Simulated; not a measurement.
Element substitutions in TaN

Consider TaN (space group P6/mmm, No. 191; a = 5.202 Å, c = 2.906 Å).

Each row replaces one element on all its sites; cell and atoms are relaxed.

Computed with PBEsol, no SOC.

```tsv
change	density	shortest interatomic distance
base	14.26 g/cm³	2.090 Å
N → C	…	…
Ta → W	…	…
N → As	11.64 g/cm³	2.611 Å
```

What belongs in the blanks?


- N → C, density: 13.72 g/cm³
- N → C, shortest interatomic distance: 2.134 Å
- Ta → W, density: 15.26 g/cm³
- Ta → W, shortest interatomic distance: 2.055 Å

No phonon test of stability was made. As relaxed here, TaC, WN and TaAs are hypothetical phases, not in the database extracts checked. The final runs are not spin-polarised. An odd electron count without spin: TaC and WN. TaAs changed shape or symmetry markedly on relaxing and may have left the parent's structure type. TaAs has a high density of states at the Fermi level and may be magnetic at this level. This is not the structure that TaN has at room temperature and ambient pressure.
